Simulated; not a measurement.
**A computed series for Ru: response to strain**

Consider Ru in the hcp (Mg type) structure (space group P6_3/mmc, No. 194; a = 2.7219 Å, c = 4.2940 Å; relaxed with 0.1 eV smearing). Axes: x lies along a and z along c of the hexagonal cell.

Strains are applied to the cell and any free atomic positions relax; under biaxial strain the out-of-plane vector relaxes too.

Level of theory: PBE, PAW, cutoff 420 eV, no spin-orbit coupling.

Notes on the quantities. pressure: mean of the normal stresses, compression positive.

| variant | shortest interatomic distance | pressure |
|---|---|---|
| base | 2.661 Å | 0.0 GPa |
| biaxial strain −3.00 %, plane normal [001], relaxed out of plane | 2.640 Å | 15.7 GPa |
| biaxial strain −2.50 %, plane normal [001], relaxed out of plane | ? | 12.7 GPa |
| biaxial strain −2.00 %, plane normal [001], relaxed out of plane | 2.661 Å | ? |
| biaxial strain −1.50 %, plane normal [001], relaxed out of plane | 2.661 Å | 7.1 GPa |
| biaxial strain −0.50 %, plane normal [001], relaxed out of plane | 2.661 Å | 2.2 GPa |
| biaxial strain +0.50 %, plane normal [001], relaxed out of plane | 2.661 Å | -2.1 GPa |
| biaxial strain +1.00 %, plane normal [001], relaxed out of plane | 2.661 Å | -4.1 GPa |
| biaxial strain +1.50 %, plane normal [001], relaxed out of plane | 2.661 Å | ? |
| biaxial strain +2.50 %, plane normal [001], relaxed out of plane | 2.661 Å | ? |

### Question
What belongs in the blanks?

### Answer

- biaxial strain −2.50 %, plane normal [001], relaxed out of plane, shortest interatomic distance: 2.654 Å
- biaxial strain −2.00 %, plane normal [001], relaxed out of plane, pressure: 9.8 GPa
- biaxial strain +1.50 %, plane normal [001], relaxed out of plane, pressure: -5.9 GPa
- biaxial strain +2.50 %, plane normal [001], relaxed out of plane, pressure: -9.3 GPa

Stability against distortions was not tested. The final runs are not spin-polarised.
